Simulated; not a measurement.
## What tensor shear ε_xy = +0.29 % does to InP

Consider InP in the zinc blende structure (space group F-43m, No. 216; a = 5.8784 Å). Axes: x, y, z lie along the cube axes.

Now apply this change: tensor shear ε_xy = +0.29 % (engineering shear γ = 0.0058), atoms relaxed at fixed cell.

Method: DFT with PBEsol, PAW potentials and a 420 eV plane-wave cutoff, without spin-orbit coupling. Γ-centred 10×10×10 mesh, Fermi–Dirac width 0.05 eV.

Volume per atom: 25.39 Å³ (base 25.39 Å³)
Space group: Imm2 (No. 44) (base F-43m (No. 216))
Shortest interatomic distance: 2.544 Å (base 2.545 Å)
Energy relative to the base (free energy F): +0.1 meV/atom
Pressure (mean of the normal stresses, compression positive): 0.00 GPa (base 0.00 GPa)
Band gap: 0.55 eV (an upper bound: an edge found on the path is not a true extremum; the changed cell) (base 0.57 eV)
Stress (xx, yy, zz, yz, xz, xy; compression positive): (0.00, 0.00, 0.00, 0.00, 0.00, -0.25) GPa

Cost of the whole job for the changed cell (relaxation, final SCF and bands): about 25 core-seconds (a rough figure).

The cells carry an imposed strain or load. No phonon test of stability was made.
